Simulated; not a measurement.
Subject: the energy of configuration A over configuration B. The value is E(A) − E(B).

Cell A: a slab of Si (diamond, Fd-3m) cut along (100), 93 atoms, rectangular cell of 7.67 × 15.33 Å (117.6 Å²), symmetry P1 within 0.02 Å, 16.9 Å thick under 18 Å of vacuum, in-plane vectors held at the crystal's; planes from bottom to top: H8 | Si8H8 | Si8 × 7 | H7 | TiCl3 | H | Cl, its two faces unlike (dipole correction applied); added, foreign or displaced atoms, above the top plane and below the bottom plane and within the planes: SiH bound through Si to 3 Si at 2.34–2.42 Å; SiH bound through Si to 3 Si at 2.35–2.40 Å; two times SiH bound through Si to 3 Si at 2.35–2.41 Å; 17 times H bound to 1 Si at 1.50 Å; two times H bound to 1 Si at 1.51 Å; TiCl3 bound through Ti to 1 Si at 2.52 Å; an HCl molecule above it, not bonded to the solid; spin state with PBE: run without spin, k-point mesh 3×2×1.
```
CELL_PARAMETERS angstrom
      7.66708     0.00000     0.00000
      0.00000    15.33416     0.00000
      0.00000     0.00000    34.71257
ATOMIC_POSITIONS crystal
  Si 0.99753 0.00781 0.26495
  Si 0.99753 0.25839 0.26794
  Si 0.99752 0.50810 0.26484
  Si 0.99755 0.75892 0.26815
  Si 0.49753 0.00792 0.26499
  Si 0.49753 0.25848 0.26806
  Si 0.49753 0.50800 0.26487
  Si 0.49754 0.75869 0.26811
  Si 0.24747 0.98370 0.30166
  Si 0.24739 0.23305 0.30464
  Si 0.24746 0.48387 0.30154
  Si 0.24755 0.73334 0.30475
  Si 0.74758 0.98369 0.30166
  Si 0.74768 0.23305 0.30464
  Si 0.74760 0.48385 0.30154
  Si 0.74754 0.73334 0.30475
  Si 0.24741 0.10582 0.34223
  Si 0.24734 0.36167 0.34188
  Si 0.24727 0.60597 0.34217
  Si 0.24771 0.86179 0.34216
  Si 0.74765 0.10581 0.34223
  Si 0.74774 0.36166 0.34188
  Si 0.74780 0.60596 0.34217
  Si 0.74739 0.86178 0.34216
  Si 0.99752 0.10864 0.38115
  Si 0.99755 0.36579 0.38080
  Si 0.99753 0.60866 0.38115
  Si 0.99755 0.86555 0.38098
  Si 0.49754 0.10855 0.38109
  Si 0.49753 0.36569 0.38066
  Si 0.49754 0.60902 0.38089
  Si 0.49755 0.86600 0.38114
  Si 0.99756 0.98695 0.42282
  Si 0.99751 0.23748 0.41675
  Si 0.99755 0.48693 0.42282
  Si 0.99752 0.73724 0.41697
  Si 0.49754 0.98751 0.42316
  Si 0.49749 0.23727 0.41662
  Si 0.49753 0.48726 0.42235
  Si 0.49752 0.73735 0.41688
  Si 0.24656 0.98647 0.46299
  Si 0.24751 0.23711 0.45457
  Si 0.24861 0.48670 0.46245
  Si 0.24770 0.73686 0.45480
  Si 0.74857 0.98648 0.46299
  Si 0.74749 0.23714 0.45456
  Si 0.74647 0.48672 0.46244
  Si 0.74734 0.73688 0.45480
  Si 0.24793 0.11926 0.49758
  Si 0.24993 0.35474 0.49763
  Si 0.24813 0.61849 0.49766
  Si 0.24736 0.85434 0.49814
  Si 0.74726 0.11929 0.49756
  Si 0.74517 0.35476 0.49762
  Si 0.74693 0.61851 0.49765
  Si 0.74766 0.85435 0.49815
  Si 0.99754 0.15995 0.53288
  Si 0.99754 0.31743 0.53187
  Si 0.99753 0.65694 0.53255
  Si 0.99751 0.81351 0.53291
  Si 0.49768 0.15737 0.53275
  Si 0.49761 0.31426 0.53332
  Si 0.49754 0.65814 0.53288
  Si 0.49751 0.81503 0.53314
  H  0.99751 0.10512 0.25952
  H  0.99754 0.97072 0.22508
  H  0.99753 0.35631 0.26504
  H  0.99754 0.22708 0.22713
  H  0.99750 0.60542 0.25940
  H  0.99753 0.47092 0.22498
  H  0.99755 0.85686 0.26536
  H  0.99757 0.72793 0.22728
  H  0.49755 0.10525 0.25955
  H  0.49751 0.97080 0.22513
  H  0.49753 0.35644 0.26532
  H  0.49753 0.22752 0.22720
  H  0.49756 0.60529 0.25936
  H  0.49753 0.47070 0.22503
  H  0.49754 0.85664 0.26534
  H  0.49752 0.72771 0.22725
  H  0.99752 0.35367 0.57204
  H  0.99750 0.62174 0.57292
  H  0.99745 0.84630 0.57356
  H  0.49747 0.11793 0.57214
  H  0.49768 0.35053 0.57343
  H  0.49756 0.62259 0.57319
  H  0.49748 0.84999 0.57354
  Ti 0.99942 0.14676 0.60529
  Cl 0.24297 0.21474 0.62163
  Cl 0.75515 0.21124 0.62160
  Cl 0.00296 0.00556 0.61332
  H  0.17098 0.17303 0.69344
  Cl 0.04289 0.13516 0.71103
```

Cell B: a slab of Si (diamond, Fd-3m) cut along (100), 93 atoms, rectangular cell of 7.67 × 15.33 Å (117.6 Å²), symmetry P1 within 0.02 Å, 16.9 Å thick under 17 Å of vacuum, in-plane vectors held at the crystal's; planes from bottom to top: H8 | Si8H8 | Si8 × 7 | H8 | Cl2 | Ti | Cl2; added, foreign or displaced atoms, above the top plane and below the bottom plane and within the planes: SiH bound through Si to 3 Si at 2.34–2.40 Å; two times SiH bound through Si to 3 Si at 2.35–2.41 Å; SiH bound through Si to 3 Si at 2.35–2.40 Å; 12 times H bound to 1 Si at 1.50 Å; eight times H bound to 1 Si at 1.51 Å; TiCl4 with no bond to the solid; spin state with PBE: run without spin, k-point mesh 3×2×1.
```
CELL_PARAMETERS angstrom
      7.66708     0.00000     0.00000
      0.00000    15.33416     0.00000
      0.00000     0.00000    33.43244
ATOMIC_POSITIONS crystal
  Si 0.00204 0.99032 0.27493
  Si 0.00203 0.23958 0.27848
  Si 0.00205 0.49026 0.27501
  Si 0.00204 0.73939 0.27841
  Si 0.50197 0.99018 0.27503
  Si 0.50197 0.23961 0.27843
  Si 0.50195 0.49008 0.27515
  Si 0.50195 0.73941 0.27839
  Si 0.25193 0.01432 0.31312
  Si 0.25202 0.26510 0.31646
  Si 0.25187 0.51438 0.31320
  Si 0.25197 0.76490 0.31642
  Si 0.75207 0.01432 0.31309
  Si 0.75198 0.26512 0.31643
  Si 0.75213 0.51444 0.31315
  Si 0.75202 0.76490 0.31639
  Si 0.25199 0.13641 0.35512
  Si 0.25185 0.39236 0.35539
  Si 0.25199 0.63640 0.35523
  Si 0.25191 0.89221 0.35528
  Si 0.75203 0.13642 0.35509
  Si 0.75216 0.39243 0.35533
  Si 0.75202 0.63641 0.35521
  Si 0.75210 0.89219 0.35525
  Si 0.00196 0.13250 0.39548
  Si 0.00189 0.38953 0.39577
  Si 0.00197 0.63239 0.39561
  Si 0.00194 0.88932 0.39565
  Si 0.50207 0.13242 0.39544
  Si 0.50213 0.38979 0.39565
  Si 0.50204 0.63239 0.39560
  Si 0.50208 0.88932 0.39558
  Si 0.00191 0.01094 0.43888
  Si 0.00186 0.26085 0.43285
  Si 0.00198 0.51099 0.43915
  Si 0.00197 0.76083 0.43289
  Si 0.50213 0.01083 0.43881
  Si 0.50224 0.26106 0.43261
  Si 0.50206 0.51105 0.43914
  Si 0.50204 0.76087 0.43286
  Si 0.25222 0.01117 0.48018
  Si 0.25255 0.26162 0.47195
  Si 0.25208 0.51137 0.48061
  Si 0.25202 0.76133 0.47222
  Si 0.75184 0.01122 0.48029
  Si 0.75157 0.26139 0.47213
  Si 0.75197 0.51132 0.48064
  Si 0.75199 0.76130 0.47224
  Si 0.25275 0.14337 0.51634
  Si 0.25225 0.37911 0.51698
  Si 0.25200 0.64357 0.51704
  Si 0.25200 0.87943 0.51687
  Si 0.75129 0.14323 0.51668
  Si 0.75189 0.37906 0.51704
  Si 0.75201 0.64354 0.51706
  Si 0.75201 0.87939 0.51690
  Si 0.00253 0.18251 0.55239
  Si 0.00217 0.33913 0.55323
  Si 0.00203 0.68329 0.55339
  Si 0.00207 0.84017 0.55332
  Si 0.50153 0.18242 0.55323
  Si 0.50200 0.33924 0.55343
  Si 0.50197 0.68323 0.55339
  Si 0.50194 0.84008 0.55329
  H  0.00208 0.02839 0.23370
  H  0.00203 0.89307 0.26877
  H  0.00209 0.27007 0.23596
  H  0.00201 0.14158 0.27589
  H  0.00219 0.52818 0.23375
  H  0.00201 0.39298 0.26895
  H  0.00212 0.77006 0.23592
  H  0.00210 0.64141 0.27571
  H  0.50189 0.02777 0.23371
  H  0.50196 0.89287 0.26913
  H  0.50190 0.27055 0.23598
  H  0.50195 0.14161 0.27565
  H  0.50178 0.52753 0.23380
  H  0.50200 0.39273 0.26935
  H  0.50187 0.77047 0.23596
  H  0.50189 0.64143 0.27552
  H  0.00484 0.14605 0.59389
  H  0.00226 0.37328 0.59536
  H  0.00209 0.64835 0.59537
  H  0.00227 0.87560 0.59523
  H  0.49988 0.14670 0.59506
  H  0.50202 0.37402 0.59545
  H  0.50190 0.64828 0.59537
  H  0.50172 0.87540 0.59521
  Ti 0.96441 0.13792 0.69824
  Cl 0.12687 0.22913 0.73168
  Cl 0.13089 0.05539 0.66117
  Cl 0.78358 0.21070 0.66043
  Cl 0.81638 0.05647 0.73956
```

Plane-wave PAW calculations with the program, its default PAW set, cutoff 420 eV, 500 eV for r2SCAN. The structures are at rest with PBE+D3(BJ), within the held lattices; other levels are single points on them. HSE06 runs on coarser k-point meshes, mended by the PBE difference between the two meshes. Neutral cells; Fermi-Dirac smearing of at most 0.05 eV in the solids, energies taken to zero width. The lattices are those relaxed with PBE+D3(BJ), so at other levels the solids can be strained, which adds to the spread. Larger cells are relaxed from a start prepared with the learned potential CHGNet, on a coarser mesh till forces fall under 0.03 eV/Å, which some starts already meet. A dispersion term (D3(BJ), or D4 for r2SCAN) was computed beside these levels and is taken off wherever the name lacks it. The PAW files were made for PBE and serve at the other functionals too. Space groups of crystals are read within 0.01 Å. Static lattices, no vibrational contributions. The structures are the rest points that the relaxations reached, not proven lowest. No correction for cell size.

Problem. Give the value at the level r2SCAN.

Solution. 1.31 eV for A less B, so B lies lower.

Problem. List the value at the remaining levels and say how far they part.

Solution. 
```tsv
Functional	value (eV)	less r2SCAN
PBE	1.35	0.04
PBE+D3(BJ)	1.02	-0.29
r2SCAN+D4	1.20	-0.11
HSE06	1.34	0.03
```

The levels shown span 0.33 eV, from PBE+D3(BJ) (1.02) to PBE (1.35).
